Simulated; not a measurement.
**hcp Ti (1 0 0) on rutile TiO2 (1 0 0), one O vacancy in the substrate at each interface (film strained to the substrate, started from cuts of the bulks and a machine-learned relaxation)**

A periodic stack without vacuum, hcp Ti (1 0 0) on rutile TiO2 (1 0 0), one O vacancy in the substrate at each interface (film strained to the substrate, started from cuts of the bulks and a machine-learned relaxation): substrate slab Ti12O22, film Ti16, surface cells [[-1, 1], [-1, -1]] and [[1, 1], [-1, 1]], film strained by -0.2 and +0.9 %, outermost planes O/O and Ti/Ti as cut, which need not be the usual terminations and can put a slab off its formula.

The start was prepared with a machine-learned potential, and the result is one local minimum, with the in-plane cell held and forces under 0.04 eV/Å; the film can end far from its bulk form.

The numbers are results of PBE (plane waves to 420 eV, PAW), not measurements. Scalar-relativistic, without spin–orbit coupling; the runs are not spin-polarised; PBE gaps are too small against experiment. Its k-point mesh 5×5×1, Fermi–Dirac width 0.05 eV.

```
Quantity                                                                                     Result
--------------------------------------------------------------------------------  -----------------
interface area                                                                              27.5 Å²
period                                                                                      23.41 Å
gaps between the outermost planes at the two interfaces                           -0.21 and -0.22 Å
Ti–Ti contacts across the interfaces within 1.22 times the sum of covalent radii    26, mean 3.10 Å
O–Ti contacts across the interfaces within 1.22 times the sum of covalent radii     14, mean 2.15 Å
```

```xyz
50
Lattice="5.5094 0.0014 -0.0012 2.3188 4.9950 0.1490 -0.1897 -0.3184 23.4089" Properties=species:S:1:pos:R:3 pbc="T T T"
Ti     3.4446     2.5467     3.4632
Ti     4.9455    -0.0279     3.3080
Ti     2.4711     0.3262     0.8720
Ti     5.9165     2.5372     1.1978
O      6.3713     4.2773     0.2479
O      3.4061     4.3328     4.2265
O      5.1486     1.7909     4.0270
O      3.4353     0.8839     2.3773
O      1.8650     3.2415     2.3669
O      0.4974     0.6338     1.2590
O      4.3454     3.4392     1.7878
Ti     3.4138     2.4072     7.9584
Ti     5.0014    -0.1270     7.9019
Ti     2.2318    -0.0397     5.6352
Ti     6.1863     2.4499     5.6537
O      2.3237     1.7631     4.7869
O      6.1675     4.2718     4.7836
O      3.4809     4.1548     8.8872
O      5.0174     1.6283     8.8995
O      3.3897     0.6300     7.1068
O      1.8215     3.1610     7.1357
O      0.6358     0.6993     6.4690
O      4.5716     3.1360     6.5169
Ti     3.2656     2.0517    12.4412
Ti     5.3133    -0.1479    12.6481
Ti     2.2952    -0.1456    10.1065
Ti     6.0868     2.2838    10.2706
O      2.3156     1.7117     9.5505
O      6.2492     4.0668     9.5449
O      5.0131     1.7269    13.4297
O      3.4455     0.2654    11.8102
O      1.5828     2.9410    12.3557
O      0.7556     0.5188    11.1690
O      4.5475     3.1066    11.3296
Ti     4.0224     1.2491    15.1101
Ti     8.5567     3.9801    15.3057
Ti     5.1408     3.8429    13.2794
Ti     1.2801     1.7544    14.3750
Ti     3.1393     3.0882    17.7862
Ti     4.8851     0.5531    17.6139
Ti     4.3790     5.6660    17.1037
Ti     5.8207     3.3307    16.6127
Ti     8.0791     4.0490    20.5421
Ti     4.0042     1.7158    20.0554
Ti     1.1614     1.8128    19.3695
Ti     5.2429     4.2972    19.3873
Ti     4.6674     0.5757    22.6150
Ti     2.6339     3.1878    23.8512
Ti     5.4011     3.2996    21.9163
Ti     4.2540     6.2563    21.9720
```
